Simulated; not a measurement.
## AlAs, response to strain

The reference is AlAs in the wurtzite structure (space group P6_3mc, No. 186; a model cell, its experimental status unchecked).

```
CELL_PARAMETERS angstrom
      4.00346     0.00000     0.00000
     -2.00173     3.46710     0.00000
      0.00000     0.00000     6.58077
ATOMIC_POSITIONS crystal
  Al 0.66667 0.33333 0.99984
  Al 0.33333 0.66667 0.49984
  As 0.66667 0.33333 0.62536
  As 0.33333 0.66667 0.12536
```

Cartesian axes are those of the cell as printed.

Strains are applied to the cell and any free atomic positions relax; under biaxial strain the out-of-plane vector relaxes too.

Levels (PAW): PBEsol (420 eV, without spin-orbit coupling); HSE06 (420 eV, spin-orbit coupling left out).

Band gaps by level, all at the geometries relaxed with PBEsol:

| case | PBEsol | HSE06 |
|---|---|---|
| base | 1.64 eV | 2.41 eV |
| biaxial strain −1.05 %, plane normal [001], relaxed out of plane | 1.56 eV | (withheld) |
| biaxial strain +1.47 %, plane normal [001], relaxed out of plane | 1.44 eV | (withheld) |
| biaxial strain +4.29 %, plane normal [001], relaxed out of plane | 0.78 eV | (withheld) |
| biaxial strain +4.36 %, plane normal [001], relaxed out of plane | 0.77 eV | (withheld) |

Question: What belongs in the blanks?

Answer: 
- biaxial strain −1.05 %, plane normal [001], relaxed out of plane, HSE06: 2.33 eV
- biaxial strain +1.47 %, plane normal [001], relaxed out of plane, HSE06: 2.24 eV
- biaxial strain +4.29 %, plane normal [001], relaxed out of plane, HSE06: 1.52 eV
- biaxial strain +4.36 %, plane normal [001], relaxed out of plane, HSE06: 1.51 eV

Single points use the geometry relaxed with PBEsol. HSE06 was sampled on its mesh, a few special points and the semilocal edge points, so its gap is an upper bound. No phonon test of stability was made. This is not the structure that AlAs has at room temperature and ambient pressure.
